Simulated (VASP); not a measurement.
**CaF2: stress against strain**

CaF2 (fluorite, Fm-3m, 13.323 Å³/atom and stress up to 0.11 GPa in the relaxed cell, cube axes along x, y and z) under an equal strain ε along x and y, with z held. PBEsol in VASP (plane waves, PAW), 600 eV, 10×10×10 Γ-centred mesh, Gaussian smearing 0.05 eV; ions are relaxed, or left where forces stay under 0.02 eV/Å, within the symmetry of each cell. Stress is positive for a compressed cell.

Here s stands for strain and y for stress xx.

```csv
strain (%),stress xx (GPa)
-1.50,3.33
-1.00,2.13
-0.50,0.99
0.00,-0.11
0.50,-1.15
1.00,-2.15
1.50,-3.10
3.00,?
```

Taking a straight line for y over the 7 complete rows: Means: s 0, y -0.009. About the means, the sum of products is -14.995 and the sum of squares of s is 7.0000; the slope is their ratio. Least squares gives y = -0.009 - 2.1421·s. Residuals (row less fit): 0.126, -0.003, -0.072, -0.101, -0.070, 0.001, 0.122; standard error 0.101 (degrees of freedom: 5). The slope gives the elastic constants C11 + C12 = 214 ± 4 GPa (± standard error of the fit, which holds the terms cut off).

### Question
What does the fit predict for y at s = 3.00, and how far is the calculated value from it?

### Answer
y = -0.009 - 2.1421 × 3.0 = -6.435 GPa. The calculation gives -5.70 GPa, 0.735 GPa above the prediction (8.1 % of the range of y in the table). The row lies outside the fitted rows, so this is an extrapolation. From the scatter of the fitted rows alone, a prediction at this place has a standard error of 0.157 GPa, so the miss is 4.7 times that.

A polynomial of degree 2 through the 12 other runs of the series gives -5.65 there, so most of the miss is curvature that the fit leaves out. Rows are the converged runs of the series near zero and its far end, less any whose ions stayed unrelaxed beside relaxed ones; series whose fitted rows scatter by over a few per cent of the range, as at a crossing or softening among them, aren't shown in this form. Most that stay on the fit to the last digits aren't either.
